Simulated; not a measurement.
Here is the system:

```
GaSb
1.0
    0.00000     3.04017     3.10807
    3.04017     0.00000     3.10807
    3.04017     3.04017     0.00000
Ga Sb
1 1
Direct
  0.00000   0.00000   0.00000
  0.75000   0.75000   0.75000
```

Level of theory: PBEsol, rigid bands (plane waves, PAW, scalar-relativistic). Condition of this run: uniaxial stress zz = -1 GPa (compression positive) (the target of the relaxation). Geometry: cell and atoms relaxed with PBEsol, then loaded as said.

Task: Is this a good metal at this level?

Result: No gap shows at this level, but r2SCAN opens one on the same cell, so the missing gap may be the functional's error (that test had no spin-orbit coupling). N(E_F) = 0.00106 states/eV a cell at 300 K and the Drude plasma energy along the best axis is 0.155 eV, against 9 to 13 eV for Cu, Ag and Al at such levels.

Spin-orbit coupling is left out; it can open or close a small gap.
